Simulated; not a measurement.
Unnamed-code run on the (101) slab of KF (cut from a parent of space group no. 225; 16 atoms in the cell): self-consistent single point.

Computed with PBE, PAW files (plane waves; the unnamed code).

```
CELL_PARAMETERS angstrom
      5.43624     0.00000     0.00000
      0.00000     7.68801     0.00000
      0.00000     0.00000    19.63090
ATOMIC_POSITIONS crystal
  K  0.00000 0.62500 0.45220
  K  0.50000 0.37500 0.35658
  K  0.00000 0.12500 0.45220
  K  0.50000 0.87500 0.35658
  K  0.00000 0.12500 0.64342
  K  0.50000 0.87500 0.54780
  K  0.00000 0.62500 0.64342
  K  0.50000 0.37500 0.54780
  F  0.00000 0.87500 0.35658
  F  0.50000 0.12500 0.45220
  F  0.00000 0.37500 0.35658
  F  0.50000 0.62500 0.45220
  F  0.00000 0.37500 0.54780
  F  0.50000 0.62500 0.64342
  F  0.00000 0.87500 0.54780
  F  0.50000 0.12500 0.64342
```

Reference input (self-consistent single point, DFT, PBE, plane waves, PAW files): basis.ecutwfc = 30.9 Ry; kpoints.mp_grid.grid = 3 3 1; hamiltonian.xc = pbe; hamiltonian.pseudopotentials = {kind: paw} (the program's default PAW files); scf.occupations.method = cold; scf.occupations.width = 0.02 Ry. This run's input differs from it in these lines:

Unnamed-code input:
```diff
@@ -24,3 +24,3 @@
 basis:
-  ecutwfc: 30.9 Ry
+  ecutwfc: 27.9 Ry
 kpoints:
```

The program printed (abridged):

```
SCF iter   1: F=—  HF=-18801.575864 eV  |F-HF|=—  |Δ(HF+E_count)|=         —  Δρ=6.25e-2  dr2=3.84e1  ethr=3.10e-3  ⟨swp⟩=12.2  Hψ=1542  notcnv=0
all-band conjugate gradients solve this SCF's bands
preconditioner: auto → Resta (q_TF=auto, 2.002 Å⁻¹)
SCF iter   2: F=—  HF=-18789.746917 eV  |F-HF|=—  |Δ(HF+E_count)|=    1.18e1  S|Δr|=    0.00e0  Δρ=3.98e-2  dr2=5.58e0  ethr=3.10e-3  ⟨swp⟩=3.8  Hψ=742  notcnv=0  defer=37
   [... lines left out ...]
SCF iter   8: F=—  HF=-18788.146143 eV  |F-HF|=—  |Δ(HF+E_count)|=   2.00e-3  S|Δr|=    0.00e0  Δρ=1.35e-5  dr2=1.01e-6  ethr=4.00e-8  ⟨swp⟩=2.0  Hψ=559  notcnv=0  defer=40
SCF iter   9: F=—  HF=-18788.146144 eV  |F-HF|=—  |Δ(HF+E_count)|=   1.03e-6  S|Δr|=    0.00e0  Δρ=4.62e-6  dr2=1.34e-7  ethr=7.81e-11  ⟨swp⟩=22.2  Hψ=2155  notcnv=0
SCF iter  10: F=-18788.146144 eV  HF=-18788.146144 eV  |F-HF|=1.27e-10  |Δ(HF+E_count)|=   9.30e-8  S|Δr|=    0.00e0  Δρ=5.53e-7  dr2=1.43e-9  ethr=7.81e-11  ⟨swp⟩=5.0  Hψ=1040  notcnv=0
SCF 1 converged in 10 iterations: F = -18788.146144 eV  dr2 = 1.43e-9
Stability not checked (fill_not_monotonic)
Free energy (F): -18788.146144 eV
Internal energy: -18788.146144 eV  (E = F + TS)
E sigma→0 (E₀):  -18788.146144 eV
Fermi energy:    -0.247390 eV
--- Forces (eV/Å), atoms counted from 1 ---
  atom   1  K      0.00000000     0.00000000    -0.28366327
  atom   2  K      0.00000000     0.00000000     0.11916198
  atom   3  K      0.00000000     0.00000000    -0.28366327
  atom   4  K      0.00000000     0.00000000     0.11916198
  atom   5  K      0.00000000     0.00000000    -0.11916198
   [... lines left out ...]
  atom  16  F      0.00000000     0.00000000    -0.19686775
--- Stress (GPa, compression-positive) ---
       -1.389706       0.000000       0.000000
        0.000000       0.326958       0.000000
        0.000000       0.000000      -0.276918
  P = ⅓ Tr σ = -0.4466 GPa (-4.466 kbar)
  The stress holds the Pulay correction. Without it, at fixed plane waves, as pw.x and ABINIT print it: P = -0.8280 GPa
```

The run converged in 10 iterations. Against the reference run the free energy rises by 9.2 meV/atom, the largest force stays at 0.288 eV/Å and the gap on the mesh hardly changes (4.448 to 4.446 eV).

The starting cell comes from a database of computed structures (which also holds hypothetical and non-ambient phases and stackings), without a prior relaxation at this level. The slab is cut from that crystal, and its faces are unrelaxed. Its lattice was rescaled in the plane by a random factor within 2.5 % of one. Spin polarisation is off, though cut faces can carry moments; a gap of a slab can lie between surface states. The cutoff lies below the one recommended for these files.
